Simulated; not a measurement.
The reference is TaN (space group P-6m2, No. 187; a = 2.9362 Å, c = 2.8849 Å). Axes: x lies along a and z along c of the hexagonal cell.

Calculations: r2SCAN, no SOC, earlier PAW set.

Strains are applied to the cell and any free atomic positions relax; under stress the whole cell relaxes.

One change was made to it. Results:

The energy stays essentially unchanged; the volume per atom is nearly the same (10.76 Å³ against 10.77 Å³ in the reference); the band gap stays zero.

Q: Name the change that was made.
A. strain tensor (xx, yy, zz, yz, xz, xy) = (+1.46, −0.32, +0.64, +1.89, +0.91, −0.85) %
B. uniaxial strain ε_zz = +3.29 %
C. uniaxial strain ε_xx = −1.84 %
D. uniaxial stress, 1 GPa compression along z

A: D, uniaxial stress, 1 GPa compression along z. For comparison, the energy relative to the base in the other runs: strain tensor (xx, yy, zz, yz, xz, xy) = (+1.46, −0.32, +0.64, +1.89, +0.91, −0.85) % gives +23 meV/atom; uniaxial strain ε_xx = −1.84 % gives +8.1 meV/atom; uniaxial strain ε_zz = +3.29 % gives +29 meV/atom.

A case with no gap was solved on a k-mesh chosen for an insulator, which is coarse for it. Spin-orbit coupling, missing from the scalar runs, can matter with Ta. Beyond what the load breaks, stability against distortions was not tested. All final runs are without spin polarisation. This is not the structure that TaN has at room temperature and ambient pressure. The zero or small gap of TaN can change with the level of theory.
